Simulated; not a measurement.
Response to strain in TaAs2

Start from TaAs2 (space group C2/m, No. 12; a cell from a computed database, its experimental status unchecked).

```xyz
6
Lattice="4.6666 -1.6845 0.0000 4.6666 1.6845 0.0000 -3.8331 0.0000 6.7318" Properties=species:S:1:pos:R:3 pbc="T T T"
Ta     4.7837     0.0000     5.4173
Ta     0.7165     0.0000     1.3145
As    -0.7121     0.0000     3.5499
As     6.2122     0.0000     3.1819
As     2.1321     0.0000     6.0006
As     3.3680     0.0000     0.7312
```

Cartesian axes are those of the cell as printed.

Strains are applied to the cell and any free atomic positions relax.

The values are results of PBEsol (plane waves to 420 eV, PAW, no SOC), not measurements.

Candidates:
(a) isotropic strain −2.55 %
(b) strain tensor (xx, yy, zz, yz, xz, xy) = (−1.90, −0.03, −0.93, −0.71, −0.10, +0.75) %
(c) strain tensor (xx, yy, zz, yz, xz, xy) = (+1.73, −1.70, +1.47, +1.22, −0.35, −0.27) %

Notes on the quantities. energy relative to the base: free energy F.

Q: Order them by energy relative to the base, highest first.

A: (a) isotropic strain −2.55 % (+52 meV/atom), (c) strain tensor (xx, yy, zz, yz, xz, xy) = (+1.73, −1.70, +1.47, +1.22, −0.35, −0.27) % (+15 meV/atom), (b) strain tensor (xx, yy, zz, yz, xz, xy) = (−1.90, −0.03, −0.93, −0.71, −0.10, +0.75) % (+13 meV/atom)

Without a gap, meshes like the base's 15×15×7 leave anisotropic stresses uncertain by several tenths of a GPa, and small strain energies with them. Stability against distortions was not tested. All final runs are without spin polarisation.

The program is a code for electronic structure.
